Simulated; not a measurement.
Starting structure for CH3 on the 1x1 (110) surface of bcc Mo, one in a 2x2 cell, started at the site 'top Mo'.

```yaml
crystal:
  lattice:
    - [5.47470, 0.00000, 0.00000]
    - [-1.82490, 5.16159, 0.00000]
    - [0.00000, 0.00000, 26.00000]
  atoms:
    - { symbol: Mo, position: [0.25000, 0.25000, 0.37429] }
    - { symbol: Mo, position: [0.25000, 0.75000, 0.37429] }
    - { symbol: Mo, position: [0.75000, 0.25000, 0.37429] }
    - { symbol: Mo, position: [0.75000, 0.75000, 0.37429] }
    - { symbol: Mo, position: [0.00000, 0.00000, 0.45665] }
    - { symbol: Mo, position: [0.00000, 0.50000, 0.45665] }
    - { symbol: Mo, position: [0.50000, 0.00000, 0.45665] }
    - { symbol: Mo, position: [0.50000, 0.50000, 0.45665] }
    - { symbol: Mo, position: [0.25000, 0.25000, 0.54335] }
    - { symbol: Mo, position: [0.25000, 0.75000, 0.54335] }
    - { symbol: Mo, position: [0.75000, 0.25000, 0.54335] }
    - { symbol: Mo, position: [0.75000, 0.75000, 0.54335] }
    - { symbol: Mo, position: [0.00000, 0.00000, 0.62571] }
    - { symbol: Mo, position: [0.00000, 0.50000, 0.62571] }
    - { symbol: Mo, position: [0.50000, 0.00000, 0.62571] }
    - { symbol: Mo, position: [0.50000, 0.50000, 0.62571] }
    - { symbol: C, position: [0.00000, 0.00000, 0.71571] }
    - { symbol: H, position: [0.18814, 0.00000, 0.72994] }
    - { symbol: H, position: [0.96354, 0.17282, 0.72994] }
    - { symbol: H, position: [0.84833, 0.82718, 0.72994] }
```

Computed with PBE (plane waves to 420 eV, PAW).

Model: 20-atom slab, 6.5 Å thick at the start under the adsorbate (thin: gaps and levels are the slab's own), 6x6x1 mesh, Fermi-Dirac 0.1 eV, dipole correction, 8 atoms held, the rest relaxed; no symmetry held; spin-polarised, no spin-orbit, no U, no dispersion correction. Held atoms (counted from 1): 1, 2, 3, 4, 5, 6, 7, 8.

Task: Which atoms move most when this structure relaxes, how far, and what energy is gained?

Result: the energy falls by 0.90 eV. The run ends with a moment of 0.0 μB a cell. At the end it is bonded to 3 Mo. In PBE it is, or lies within 0.03 eV of, the lowest of the starts that converged. Moves over a fifth of the largest (Å, atoms counted from 1):

```json
[
 {"atom": "H20", "Δx": "1.68", "Δy": "-1.02", "Δz": "-0.57"},
 {"atom": "C17", "Δx": "1.20", "Δy": "-0.85", "Δz": "-0.58"},
 {"atom": "H19", "Δx": "0.95", "Δy": "-1.20", "Δz": "-0.35"},
 {"atom": "H18", "Δx": "1.16", "Δy": "-0.46", "Δz": "-0.57"}
]
```

Path of the relaxation:

| step | E − E_final (eV) | largest force component (eV/Å) |
|---|---|---|
| 1 | 0.899 | 1.584 |
| 3 | 0.754 | 0.237 |
| 6 | 0.662 | 0.209 |
| 8 | 0.499 | 0.301 |
| 10 | 0.286 | 0.212 |
| 12 | 0.118 | 0.107 |
| 15 | 0.003 | 0.120 |
| 17 | 0.000 | 0.017 |
